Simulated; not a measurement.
Consider this model of liquid or glassy (it is in mid-quench) Zr$_{16}$O$_{32}$. The frame is taken from the quench, at a set temperature of 1485 K (mean kinetic temperature of the ramp that ends there 1889 K), run with the CHGNet potential and a short-range wall. O atoms were pushed apart under 1.9 Å during the dynamics, to hinder bonds among them. The volume is set by the preparation, not predicted. It is a model cell: composition and starting density were chosen by hand, and all elements were melted together. The stretch lasted under a few ps.

```yaml
crystal:
  lattice:
    - [8.69164, 0.00000, 0.00000]
    - [0.00000, 8.69164, 0.00000]
    - [0.00000, 0.00000, 8.69164]
  atoms:
    - { symbol: Zr, position: [0.18914, 0.37722, 0.96458] }
    - { symbol: Zr, position: [0.74833, 0.47495, 0.09686] }
    - { symbol: Zr, position: [0.84115, 0.16979, 0.27733] }
    - { symbol: Zr, position: [0.28072, 0.98635, 0.76524] }
    - { symbol: Zr, position: [0.62379, 0.97254, 0.57393] }
    - { symbol: Zr, position: [0.97875, 0.26013, 0.64477] }
    - { symbol: Zr, position: [0.11149, 0.95279, 0.40865] }
    - { symbol: Zr, position: [0.32837, 0.64645, 0.63995] }
    - { symbol: Zr, position: [0.03499, 0.55822, 0.39726] }
    - { symbol: Zr, position: [0.60113, 0.82156, 0.95560] }
    - { symbol: Zr, position: [0.55944, 0.28265, 0.83834] }
    - { symbol: Zr, position: [0.08217, 0.79408, 0.06326] }
    - { symbol: Zr, position: [0.44680, 0.06575, 0.12954] }
    - { symbol: Zr, position: [0.40425, 0.61096, 0.28179] }
    - { symbol: Zr, position: [0.41647, 0.28510, 0.42833] }
    - { symbol: Zr, position: [0.91826, 0.69747, 0.75200] }
    - { symbol: O, position: [0.40497, 0.79850, 0.81975] }
    - { symbol: O, position: [0.75850, 0.19155, 0.68259] }
    - { symbol: O, position: [0.22617, 0.98621, 0.00398] }
    - { symbol: O, position: [0.18935, 0.77020, 0.27862] }
    - { symbol: O, position: [0.51531, 0.35468, 0.25339] }
    - { symbol: O, position: [0.83812, 0.99140, 0.45936] }
    - { symbol: O, position: [0.23534, 0.48446, 0.17072] }
    - { symbol: O, position: [0.51499, 0.84866, 0.16768] }
    - { symbol: O, position: [0.72852, 0.43258, 0.87731] }
    - { symbol: O, position: [0.39150, 0.25228, 0.96513] }
    - { symbol: O, position: [0.37601, 0.90438, 0.52830] }
    - { symbol: O, position: [0.94946, 0.51221, 0.64671] }
    - { symbol: O, position: [0.57151, 0.61250, 0.08707] }
    - { symbol: O, position: [0.05572, 0.55664, 0.91988] }
    - { symbol: O, position: [0.56120, 0.05110, 0.91035] }
    - { symbol: O, position: [0.09242, 0.73886, 0.54897] }
    - { symbol: O, position: [0.58394, 0.11096, 0.34627] }
    - { symbol: O, position: [0.99655, 0.32969, 0.14489] }
    - { symbol: O, position: [0.10011, 0.81979, 0.79941] }
    - { symbol: O, position: [0.46334, 0.19218, 0.64491] }
    - { symbol: O, position: [0.11063, 0.04774, 0.61203] }
    - { symbol: O, position: [0.07796, 0.22537, 0.83426] }
    - { symbol: O, position: [0.93005, 0.63465, 0.21700] }
    - { symbol: O, position: [0.26542, 0.47407, 0.46674] }
    - { symbol: O, position: [0.97507, 0.97821, 0.19520] }
    - { symbol: O, position: [0.71240, 0.24252, 0.07266] }
    - { symbol: O, position: [0.51096, 0.60808, 0.47314] }
    - { symbol: O, position: [0.29161, 0.11143, 0.31364] }
    - { symbol: O, position: [0.81024, 0.74265, 0.95015] }
    - { symbol: O, position: [0.69038, 0.78376, 0.67063] }
    - { symbol: O, position: [0.38399, 0.48234, 0.80781] }
    - { symbol: O, position: [0.91096, 0.33101, 0.42709] }
```

Calculation: PBE, scalar-relativistic without spin-orbit coupling (plane waves to 420 eV, PAW). Sampling: one k-point at (1/4, 1/4, 1/4); Fermi-Dirac width 0.1 eV; no spin polarisation.

Task: What static pressure (without the ions' kinetic part) does the frame have on this sampling and cutoff?

Result: -1.07 GPa

Task: Which atoms bear the largest forces, and how large is the r.m.s. force component?

Result: Zr11 (5.25 eV/Å along [0.87, 0.34, -0.35]), O26 (4.93 eV/Å along [-0.66, -0.28, 0.70]), Zr6 (4.77 eV/Å along [-0.98, -0.17, 0.09]), Zr14 (4.38 eV/Å along [0.06, 0.08, -0.99]), O28 (4.00 eV/Å along [0.19, -0.75, -0.63]), Zr13 (3.92 eV/Å along [-0.26, 0.72, 0.64]), Zr5 (3.54 eV/Å along [0.39, 0.74, -0.55]), O21 (3.52 eV/Å along [0.13, 0.99, -0.10]). The r.m.s. component is 1.49 eV/Å.
